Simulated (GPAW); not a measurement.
## Input and output of a self-consistent single point for CsAu (Pm-3m, 2 atoms in the cell) (GPAW)

Level of theory: PBEsol, GPAW PAW datasets PBEsol (made by gpaw-setup) (plane waves; GPAW).

Input:

```python
from ase import Atoms
from ase.units import GPa
from gpaw import GPAW, PW, FermiDirac

atoms = Atoms(['Cs', 'Au'],
              cell=[[4.183060, 0.000000, 0.000000],
                    [0.000000, 4.183060, 0.000000],
                    [0.000000, 0.000000, 4.183060]],
              scaled_positions=[[0.000000, 0.000000, 0.000000],
                                [0.500000, 0.500000, 0.500000]],
              pbc=True)

calc = GPAW(mode=PW(600),
            xc='PBEsol',
            kpts={'size': (6, 6, 6), 'gamma': True},
            occupations=FermiDirac(0.05),
            nbands=-6,
            convergence={'forces': 0.001, 'bands': -4},
            symmetry={'symmorphic': False, 'tolerance': 0.0005},
            maxiter=100,
            txt='-')

atoms.calc = calc

energy = atoms.get_potential_energy()
print('Energy (eV):', round(energy, 6))
forces = atoms.get_forces()
print('Forces (eV/Ang):')
print(forces.round(5))
stress = atoms.get_stress()
print('Stress (GPa, Voigt):', (stress / GPa).round(4))
```

Output, abridged:

```
Input parameters:
  convergence: {bands: -4,
                forces: 0.001}
  kpts: {gamma: True,
         size: (6, 6, 6)}
  maxiter: 100
  mode: {ecut: 600.0,
         name: pw}
  nbands: -6
  occupations: {fixmagmom: False,
                name: fermi-dirac,
                width: 0.05}
  symmetry: {symmorphic: False,
             tolerance: 0.0005}
  xc: PBEsol

species:
  Cs:
    name: Caesium
    Z: 55.0
    valence: 9
    core: 46
    charge: 0.0
    file: Cs.PBEsol.gz

    # Using partial waves for Cs as LCAO basis

  Au:
    name: Gold
    Z: 79.0
    valence: 11
    core: 68
    charge: 0.0
    file: Au.PBEsol.gz

    # Using partial waves for Au as LCAO basis

Reference energy: -728170.725175  # eV

Spin-paired calculation

Convergence criteria:
 Maximum [total energy] change in last 3 cyles: 0.0005 eV / valence electron
 Maximum integral of absolute [dens]ity change: 0.0001 electrons / valence electron
 Maximum integral of absolute [eigenst]ate change: 4e-08 eV^2 / valence electron
 Maximum change in the atomic [forces] across last 2 cycles: 0.001 eV/Ang OR
Maximum error relative to the maximum force is below inf
 Maximum number of scf [iter]ations: 100

Symmetries present (total): 48
Symmetries with fractional translations: 0
216 k-points: 6 x 6 x 6 Monkhorst-Pack grid + [1/12,1/12,1/12]
20 k-points in the irreducible part of the Brillouin zone
       k-points in crystal coordinates                weights
   0:     0.00000000    0.00000000    0.00000000          1/216
   1:     0.16666667    0.00000000    0.00000000          6/216
   2:     0.16666667    0.16666667    0.00000000         12/216
   [... 7 lines left out ...]
          ...
  19:     0.50000000    0.50000000    0.50000000          1/216

Wave functions: Plane wave expansion
  Cutoff energy: 600.000 eV
  Number of coefficients (min, max): 2416, 2469
  Pulay-stress correction: 0.000000 eV/Ang^3 (de/decut=0.000000)

Occupation numbers: Fermi-Dirac:
  width: 0.0500  # eV

Eigensolver

Densities:
  Coarse grid: 24*24*24 grid
  Fine grid: 48*48*48 grid
  Total Charge: 0.000000

Density mixing:
  Method: separate
  Backend: pulay
  Linear mixing parameter: 0.05
  old densities: 5
  Damping of long wavelength oscillations: 50

Hamiltonian:
  XC and Coulomb potentials evaluated on a 48*48*48 grid
  External potential:
    NoExternalPotential

XC parameters: PBEsol with 2 nearest neighbor stencil

Number of atoms: 2
Number of atomic orbitals: 14
Number of bands in calculation: 16
Number of valence electrons: 20
Bands to converge: 12

Density initialized from atomic densities
  14 bands from LCAO basis set
  2 bands from random numbers

Atomic positions and initial magnetic moments

Positions:
   0 Cs     0.000000    0.000000    0.000000    ( 0.0000,  0.0000,  0.0000)
   1 Au     2.091530    2.091530    2.091530    ( 0.0000,  0.0000,  0.0000)

Unit cell:
           periodic     x           y           z      points  spacing
  1. axis:    yes    4.183060    0.000000    0.000000    24     0.1743
  2. axis:    yes    0.000000    4.183060    0.000000    24     0.1743
  3. axis:    yes    0.000000    0.000000    4.183060    24     0.1743

  Lengths:   4.183060   4.183060   4.183060
  Angles:   90.000000  90.000000  90.000000

Effective grid spacing dv^(1/3) = 0.1743

     iter     time        total  log10-change:
                         energy   eigst   dens  force
iter:   1 --:--:--    -5.495862   +0.12
iter:   2 --:--:--    -5.448924   -0.82  -1.27
iter:   3 --:--:--    -5.171167   -1.31  -1.30
iter:   4 --:--:--    -5.151652   -2.23  -1.87
iter:   5 --:--:--    -5.144812   -3.47  -1.95
iter:   6 --:--:--    -5.132613   -1.99  -1.97
iter:   7 --:--:--    -5.135789   -3.22  -2.23
iter:   8 --:--:--    -5.127945c  -3.35  -2.17
iter:   9 --:--:--    -5.125697   -3.58  -2.40
iter:  10 --:--:--    -5.125803c  -3.94  -2.92
iter:  11 --:--:--    -5.125630c  -4.77  -3.17
iter:  12 --:--:--    -5.125632c  -5.72  -4.01c
iter:  13 --:--:--    -5.125630c  -6.86  -4.17c
iter:  14 --:--:--    -5.125630c  -8.69c -4.22c
iter:  15 --:--:--    -5.125631c  -6.96  -4.23c
iter:  16 --:--:--    -5.125630c  -6.47  -4.26c
iter:  17 --:--:--    -5.125631c  -6.61  -4.22c
iter:  18 --:--:--    -5.125631c  -7.97c -4.33c -22.69c

Converged after 18 iterations.

Dipole moment: (-0.000000, -0.000000, 0.000000) |e|*Ang

Energy contributions relative to reference atoms: (reference = -728170.725175)

Kinetic:         -8.400470
Potential:       +7.339112
External:        +0.000000
XC:              -4.147942
Entropy (-ST):   -0.000008
Local:           +0.083674
SIC:             +0.000000
--------------------------
Free energy:     -5.125634
Extrapolated:    -5.125631

Showing only first 2 kpts
 Kpt  Band  Eigenvalues  Occupancy
  0     8      2.48635    2.00000
  0     9      2.48635    2.00000
  0    10      8.68046    0.00000
  0    11      8.68046    0.00000

  1     8      2.49434    2.00000
  1     9      2.49585    2.00000
  1    10      8.42293    0.00000
  1    11      8.66719    0.00000

Fermi level: 5.11449

Gap: 0.745 eV
Transition (v -> c):
  (s=0, k=19, n=9, [0.50, 0.50, 0.50]) -> (s=0, k=10, n=10, [0.50, 0.00, 0.00])
Direct/indirect transitions are different
Direct gap: 1.306 eV
Transition at: (s=0, k=19, n=9, [0.50, 0.50, 0.50])
Energy (eV): -5.125631

Forces in eV/Ang:
  0 Cs    0.00000   -0.00000    0.00000
  1 Au    0.00000   -0.00000    0.00000

Stress tensor:
     0.000321     0.000000     0.000000
     0.000000     0.000321     0.000000
     0.000000     0.000000     0.000321
Stress (GPa, Voigt): [0.0514 0.0514 0.0514 0.     0.     0.    ]
```

The run converged in 18 iterations. GPAW prints stress with tension positive.

The starting cell comes from a database of computed structures (which also holds hypothetical and non-ambient phases and stackings), without a prior relaxation at this level. Its lattice was rescaled by a random factor within 2.5 % of one. Spin-orbit coupling is off.
